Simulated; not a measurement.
**How far PBE-D3(BJ) and PBEsol-D3(BJ) part for hypothetical CdI2 type CeO2**

Base system: CeO2 in the CdI2 type structure (space group P-3m1, No. 164; a = 3.601 Å, c = 4.525 Å; a hypothetical phase, not in the database extracts checked).

(Cell as relaxed with PBE-D3(BJ).)

Levels (PAW): PBE-D3(BJ) (420 eV, without spin-orbit coupling); PBEsol-D3(BJ) (420 eV, no SOC).

Each level relaxes its own structure.

| quantity | PBE-D3(BJ) | PBEsol-D3(BJ) |
|---|---|---|
| volume per atom | 16.94 Å³ | 15.92 Å³ |
| lattice parameter a | 3.601 Å | 3.567 Å |
| lattice parameter c | 4.525 Å | 4.334 Å |
| band gap | 2.25 eV | 2.30 eV |
| gap character | indirect, A–L (69 % along) → A | indirect, A–L (at a point equivalent to k = (0, 0.364, -1/2)) → A |

PBE-D3(BJ)'s volume per atom lies 1.02 Å³ above PBEsol-D3(BJ)'s (6.4 %); PBE-D3(BJ)'s lattice parameter a lies 0.034 Å above PBEsol-D3(BJ)'s (0.9 %); PBE-D3(BJ)'s lattice parameter c lies 0.191 Å above PBEsol-D3(BJ)'s (4.4 %); PBE-D3(BJ)'s band gap lies 0.05 eV below PBEsol-D3(BJ)'s; both gaps are indirect, from the A–L line to A. Neither level is exact; PBEsol-D3(BJ) is the comparison here, not a measurement.

No phonon test of stability was made. The final runs are not spin-polarised, which suits Ce4+ with its empty 4f shell.
